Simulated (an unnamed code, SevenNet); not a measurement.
**Ladder of methods for the lattice parameter c of C11b WSi2**

Reference value: 7.831 Å (measured, temperature not stated, no zero-point or thermal correction; as tabulated in Pavlosiuk et al. (2022), arXiv:2202.05362).

| level (code) | value (Å) |
|---|---|
| SevenNet-0 | 7.893 |
| LDA (unnamed code) | ? |
| BLYP (unnamed code) | ? |
| PBE (unnamed code) | 7.867 |
| PBE+SOC (unnamed code) | 7.865 |
| revPBE (unnamed code) | 7.889 |
| RPBE (unnamed code) | 7.897 |
| PBE-D3(BJ) (unnamed code) | 7.798 |
| PBEsol-D3(BJ) (unnamed code) | ? |
| rVV10 (unnamed code) | 7.899 |
| r²SCAN-D4 (unnamed code) | ? |
| HSE06 (unnamed code) | 7.800 |

### Question
Fill in the missing entries.

### Answer

- LDA (unnamed code), value (Å): 7.772
- BLYP (unnamed code), value (Å): 7.947
- PBEsol-D3(BJ) (unnamed code), value (Å): 7.753
- r²SCAN-D4 (unnamed code), value (Å): 7.787

Differences against the reference: SevenNet-0 +0.79 %, LDA -0.75 %, BLYP +1.48 %, PBE +0.46 %, PBE+SOC +0.43 %, revPBE +0.74 %, RPBE +0.84 %, PBE-D3(BJ) -0.42 %, PBEsol-D3(BJ) -1.00 %, rVV10 +0.87 %, r²SCAN-D4 -0.56 %, HSE06 -0.40 %.

The reference's temperature isn't stated, so close values are not ranked against it.

The measured value isn't corrected to a static lattice, so vibrations enter the comparison.  Density-functional levels without +SOC have no spin–orbit coupling. HSE06: exact exchange on metals is sensitive to the k mesh and can open a false gap. Cutoffs and k meshes differ between the levels. The unnamed code's density-functional and Hartree–Fock values are scalar-relativistic unless marked +SOC, with PAW data made under PBE.

Machine-learned potentials (SevenNet-0) are trained on DFT data: a solid inside that data is no test of them.

Differences are worked out from the printed values.
